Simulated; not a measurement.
Data:

End structure of a constructed model of the (111) surface of fcc Ag, a pseudomorphic layer of Ge in the other hollow (bottom of the slab: a bare face, its two planes held):

```yaml
crystal:
  lattice:
    - [2.93338, 0.00000, 0.00000]
    - [-1.46669, 2.54038, 0.00000]
    - [0.00000, 0.00000, 30.50000]
  atoms:
    - { symbol: Ag, position: [0.33333, 0.66667, 0.26775] }
    - { symbol: Ag, position: [0.66667, 0.33333, 0.34627] }
    - { symbol: Ag, position: [0.00000, 0.00000, 0.42468] }
    - { symbol: Ag, position: [0.33333, 0.66667, 0.50335] }
    - { symbol: Ag, position: [0.66667, 0.33333, 0.58212] }
    - { symbol: Ag, position: [0.00000, 0.00000, 0.66117] }
    - { symbol: Ge, position: [0.66667, 0.33333, 0.73842] }
```

Slab: 7 atoms, 14.2 Å thick at the start with caps and adatoms; k 15x15x1, smearing 0.1 eV, dipole-corrected; 2 atoms held, the rest relaxed; held to the start's symmetry, so lower structures may exist; no spin, no spin-orbit, no U. In PBE it is, or lies within 0.01 eV a 1x1 cell of, the lowest of the 2 structures of its composition computed so far; subsurface sites and larger cells were not tried.

Question: Estimate the work function of the top face that PBE returns for this input.

Answer: 4.32 eV
